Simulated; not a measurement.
**Migration barriers: interstitial Li in chalcopyrite CuInS2, charge state +1**

Defect: interstitial Li in chalcopyrite CuInS2, charge state +1. Calculation: PBE, PAW (plane waves to 420 eV).

Cell of 64 host sites held at the relaxed PBE lattice; one k-point at (0.250, 0.250, 0.250); Fermi-Dirac width 0.05 eV, spin-restricted; finite-size errors left in. No zero-point or tunnelling terms. PBE gaps are too small, and in this host the defect's levels may merge with the bands. The charge state is imposed; whether it is stable for some Fermi level was not computed. Sites that were not tried may lie lower.

Barriers: single points on a 2×2×2 k-point mesh shifted by half a step at the bands' geometries.

```csv
Route,Start site over the lowest site run (eV),Hop (Å),Forward barrier (eV),Backward barrier (eV),Neighbours at the start,Neighbours at the saddle,Saddle order,"Forward, on the band's own sampling (eV)"
one Li atom jumps by itself,0.00,2.24,0.36,0.09,"Cu at 2.76, Cu at 2.78, Cu at 2.79; In at 2.97, In at 2.98, In at 3.00; 2 S at 2.35, S at 2.45, S at 2.49 Å","Cu at 2.52, Cu at 2.53; In at 2.73; S at 2.26, S at 2.33, S at 2.42 Å",not checked,0.35
one Li atom jumps by itself,0.00,2.16,0.37,0.10,"Cu at 2.76, Cu at 2.78, Cu at 2.79; In at 2.97, In at 2.98, In at 3.00; 2 S at 2.35, S at 2.45, S at 2.49 Å","Cu at 2.45, Cu at 2.46; In at 2.69; S at 2.24, S at 2.35, S at 2.36 Å",not checked,0.33
one Li atom jumps by itself,0.00,2.63,0.58,0.32,"Cu at 2.76, Cu at 2.78, Cu at 2.79; In at 2.97, In at 2.98, In at 3.00; 2 S at 2.35, S at 2.45, S at 2.49 Å","Cu at 2.44; 2 In at 2.68; S at 2.30, S at 2.31, S at 2.51 Å",not checked,0.59
```

Paths come from climbing-image nudged elastic band runs.  

The whole set of runs took very roughly 7 core-hours.
